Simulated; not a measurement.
A calculation on cubic perovskite PbTiO3 (cubic high-temperature phase) returned lattice constant a 3.922 Å, bulk modulus 199 GPa, band gap 3.42 eV.

For reference: lattice constant a 3.93 Å (measured, 0 K, cubic phase extrapolated to 0 K; as tabulated in Bilc et al. (2008), arXiv:0805.0753).

Which level of theory produced these numbers?
(A) PBE+SOC
(B) LDA
(C) PBEsol+SOC
(D) PBE0

D, PBE0

The others give: LDA 3.884 Å, 206 GPa, 1.51 eV; PBE+SOC 3.966 Å, 173 GPa, 1.62 eV; PBEsol+SOC 3.919 Å, 190 GPa, 1.53 eV.

Unless a cell is named, each level is at its own relaxed cell (LDA 11.72, PBE+SOC 12.48, PBE0 12.07, PBEsol+SOC 12.04 Å³/atom).

Spin–orbit coupling is included only where a level's name says +SOC; with heavier elements it mostly lowers gaps and can invert bands. Density-functional gaps are differences of (generalised) Kohn–Sham levels.

Caveats: the relaxation could not lower the start's symmetry, so the cell can be a saddle point above a distorted one (LDA, PBE+SOC, PBEsol+SOC, PBE0). The program's density-functional and Hartree–Fock values are scalar-relativistic unless marked +SOC, with PAW data made under PBE.
